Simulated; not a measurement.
The parent structure is CaSe in the rock salt structure (space group Fm-3m, No. 225; a = 5.9579 Å). Axes: x, y, z lie along the cube axes.

Calculations: PBE, no spin-orbit coupling.

For the base:

| Quantity | Result |
|---|---|
| Pressure | 0.00 GPa |
| Shortest interatomic distance | 2.979 Å |
| Band gap | 2.08 eV |

One thing is altered: tensile biaxial strain of 3.00 % in the plane normal to [001], as in epitaxy on a mismatched substrate; the out-of-plane cell vector and the atoms relax.

Q: What happens to the pressure?

A: The pressure (mean of the normal stresses, compression positive) goes from zero to -1.92 GPa.

Q: Predict the new shortest interatomic distance.

A: The shortest interatomic distance decreases by 0.032 Å to 2.947 Å.

Q: What happens to the band gap?

A: The band gap grows by 0.09 eV to 2.17 eV.

Q: What happens to the energy relative to the base?

A: The energy rises by 15 meV/atom.

Stability against distortions was not tested.
